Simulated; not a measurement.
A thermal frame of WS2 (2H layers), cell W32S64, begun in the crystal structure [in the run: it stayed crystalline; mean temperature 1380 K (target 1380 K); density 7.60 g/cm³, volume +2 % from the start crystal's; mean pressure 1.0 GPa against a target of 0; under uneven stress (diagonal components 1.4 GPa apart)], from MD with PBE + D3(BJ) at 1380 K. All values below come from PBE + D3(BJ) (plane waves, PAW).

```yaml
plane_wave_cutoff: 420 eV
k-points: Γ only
Fermi-Dirac width: 0.119 eV
spin: not polarised; no spin-orbit coupling
```

A check of the k-sampling: on the last frame of the same run a denser mesh moved the PBE + D3(BJ) forces by 0.040 eV/Å rms, the static pressure by -0.38 GPa and the free energy by -17 meV/atom.

```xyz
96
Lattice="12.6445 0.0000 0.0000 0.0000 11.0362 0.0000 0.0000 0.0000 12.4183" Properties=species:S:1:pos:R:3:forces:R:3 pbc="T T T"
S     1.6498    0.9503    4.6928  -0.985   0.457   1.342
S    -0.3367    1.7205   11.0455   1.563   1.246  -1.986
S    -0.1855    1.6334    7.7157  -1.347   1.102  -0.723
S     1.4670    0.9658    1.5721   0.493  -1.309  -2.448
S     3.0467    3.5824    4.4597  -1.563   2.466   2.392
S     1.4242    4.5700   11.0826  -0.650  -0.844  -2.157
S     1.4835    4.6711    7.6001  -1.045  -0.144   2.088
S    -0.0300    3.5628    1.4130  -0.883   1.485   0.518
W     1.3490    0.9682    9.2670   1.445   0.426   1.815
W     0.0953    1.8645    3.1302  -2.900   1.603   1.520
W     2.9835    3.8487    9.3187  -0.283  -1.380   0.083
W     1.4425    4.7048    2.9301  -1.104  -0.557   2.981
S     1.6522    6.3895    4.6049  -1.137   0.659   0.955
S     0.0268    7.3172   11.1438  -2.865   1.471   0.519
S    -0.1710    7.3734    8.0364  -0.278   0.399  -1.154
S     1.5230    6.5975    1.5093  -0.316   0.677   0.473
S     3.3487    9.3474    4.7423  -1.300  -0.352  -0.730
S     1.5049   10.3819   10.9807  -0.371  -1.992  -0.129
S     1.4449    9.9760    8.0142   0.713   0.782  -1.459
S    -0.0691    9.2523    1.5200   1.489  -0.069   0.636
W     1.3158    6.4094    9.5608   1.829  -1.600  -4.323
W     0.0078    7.5259    3.2376  -0.328  -1.566  -1.638
W     3.1816    9.2176    9.5106  -4.060  -0.295   0.551
W     1.5467   10.2124    3.1839   1.974   0.565  -1.776
S     4.4916    1.2151    4.6774   2.499  -0.994  -0.601
S     2.7847    1.8273   10.9793   1.549   1.528  -1.457
S     3.1844    2.0295    7.7667  -1.240  -1.002   0.749
S     4.8107    1.1459    1.4770  -1.515  -0.680  -0.609
S     6.2170    3.9016    4.5727  -0.018  -1.154   0.064
S     4.5706    4.7821   10.7662  -0.580  -1.142   2.915
S     4.6884    4.9453    7.7898  -0.562  -1.998   0.598
S     2.8525    3.8643    1.4278   2.454  -1.647  -1.230
W     4.6235    1.0080    9.4491  -1.629  -0.473  -0.219
W     2.9662    1.8691    3.0169   3.289   0.919  -1.745
W     6.1492    3.7308    9.4686   0.688   1.600  -2.686
W     4.4926    4.6807    3.0523   1.342   1.389  -0.158
S     4.6265    6.5067    4.6242   0.125  -0.811   1.647
S     2.8365    7.2399   10.9779   2.233   2.126   1.880
S     3.0046    7.3426    7.8635  -1.031   0.792   0.454
S     4.6375    6.6012    1.5211   0.691  -0.067   0.774
S     6.4000    9.3897    4.8861  -0.779  -0.242  -1.190
S     4.5390   10.2359   11.1394   0.776   0.235  -0.615
S     4.4506    9.9969    7.7958   1.652   2.129   0.294
S     3.1506    9.5925    1.6401  -0.066  -2.870  -1.509
W     4.5900    6.6451    9.4484  -1.651  -2.096  -0.041
W     3.1384    7.4439    3.1335  -0.300   2.372  -1.266
W     6.1151    9.3609    9.5004  -2.235  -3.308  -0.010
W     4.7314   10.3867    3.0839   0.506   0.122   3.225
S     7.9730    1.0176    4.7663  -0.167   0.123  -2.018
S     6.0985    2.0251   11.0533  -0.528  -0.705   1.056
S     6.2014    1.9083    7.8493  -0.810   0.343   0.199
S     7.9171    0.7636    1.6161  -0.277   0.793  -1.292
S     9.3511    3.8045    4.4513   0.643  -0.787   0.746
S     7.7224    4.7944   11.0021   0.422  -1.788   0.703
S     7.6200    4.8908    7.8722   0.745  -1.661   0.141
S     6.0859    3.9139    1.6086   1.600  -1.129  -1.705
W     7.5491    1.0128    9.5345   3.497  -0.078  -0.575
W     6.3195    1.9076    3.0117   0.002   1.612   3.018
W     9.3204    3.8847    9.3265  -1.939  -0.335  -0.347
W     7.8121    4.8199    3.0416  -0.618   0.064   1.085
S     7.9655    6.6531    5.0631  -0.697  -0.563  -3.244
S     5.9488    7.3123   11.1976   2.224   1.617  -0.723
S     6.1506    7.3489    7.9956   2.051   2.374  -0.966
S     7.7390    6.7154    1.6565   0.447  -0.337  -1.132
S     9.7193    9.2726    4.7025  -0.859  -0.210   0.512
S     7.6947    9.9045   11.0082  -0.704   3.450   3.092
S     7.5885   10.2279    7.9933   0.043   0.638  -2.472
S     6.1875    9.3451    1.6871   1.987  -1.229  -0.205
W     7.8848    6.5455    9.5544  -4.460   0.625  -0.309
W     6.3213    7.4635    3.3439  -0.842   1.248  -1.039
W     9.1003    9.2913    9.4091   5.179  -1.842   0.298
W     8.0013   10.1096    3.2548  -0.559   1.107  -0.345
S    11.0198    1.0990    4.6789   0.300  -0.183  -0.656
S     9.2764    2.2599   10.8951  -0.224  -3.868   0.729
S     9.1548    1.9343    7.7626   0.605  -0.182   1.797
S    11.2778    1.0038    1.5280  -1.707  -0.875   0.042
S    12.5065    3.7515    4.6387   0.499   0.608  -0.969
S    10.9821    4.4350   10.9475   0.064   1.299  -0.475
S    10.8499    4.6993    7.8182   0.369   0.524  -1.676
S     9.3192    3.8433    1.4134   0.087  -0.304  -0.309
W    10.8717    0.9203    9.4246  -1.948   0.423  -0.806
W     9.4896    1.9113    2.8918   0.013   0.222   2.935
W    12.3635    3.5651    9.1410   2.865   0.700   3.367
W    10.9598    4.6893    2.9540   0.748  -1.033   1.315
S    10.8603    6.4785    4.6450   1.904  -0.158  -0.011
S     9.3932    7.4366   11.0682   0.220   0.399   0.652
S     9.3612    7.2993    7.9876   0.334   1.685  -1.469
S    10.9748    6.5533    1.5840   1.312   0.612  -1.172
S    12.9392    9.3583    4.7909  -2.943  -1.542   1.823
S    10.7560   10.1994   11.1449   0.323  -0.221  -2.192
S    10.8943   10.1021    7.8452  -0.396  -0.124   1.051
S     9.6021    9.2289    1.5671  -0.211   1.555   0.237
W    10.9045    6.4522    9.5396   1.392  -0.483   0.715
W     9.4612    7.4941    3.0596  -0.945  -0.733   3.071
W    12.4980    9.2311    9.5136  -1.207  -0.108   1.792
W    11.2746   10.2044    3.2080  -2.119   0.502  -0.883
```

```json
{
 "free energy on this k-sampling (the code's own zero, frozen cores included)": "-390145.0 eV",
 "static pressure (no kinetic part)": "1.02 GPa",
 "rms_force_component": "1.477 eV/Å",
 "largest_force": "5.50 eV/Å on atom 71",
 "Kohn-Sham gap at the supercell's Γ point": "0.78 eV"
}
```
